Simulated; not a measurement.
Cost and result by functional for the surface energy, mean of two unlike faces, of the (100) surface of RuAl in its 1x1 cell (cut with top plane Al, bottom plane Ru), outermost plane spacing 1.50 Å in the ideal cut, in the program (plane waves, PAW). Single points on the PBE structure, on one kind of machine; costs are rough ratios of the slab run's core time (references not counted) to the cheapest single point. r2SCAN's cost holds its higher cutoff (500 against 420 eV). Differences are taken against r2SCAN for comparison alone: no measured value is at hand, so the table doesn't rank accuracy.

Model: 8-atom slab, Al4Ru4, 10.5 Å thick at the start, 12x12x1 mesh, Fermi-Dirac 0.1 eV, dipole correction, all atoms relaxed; symmetry of the start imposed; no spin, no spin-orbit, no U. These notes are the PBE run's.

| functional | relative cost | surface energy, mean of two unlike faces, (J/m²) | less r2SCAN (J/m²) |
|---|---|---|---|
| LDA | 1 | 2.99 | 0.20 |
| PBEsol | 1 | 2.90 | 0.11 |
| RPBE | 1 | 2.46 | -0.33 |
| r2SCAN | 2 | 2.79 | 0.00 |
| PBE (the relaxed run's value) | – | 2.62 | -0.17 |

The values span 0.53 J/m², while the single points' costs differ by a factor of roughly 2. Differences are of unrounded values.

The program is a code for electronic structure.
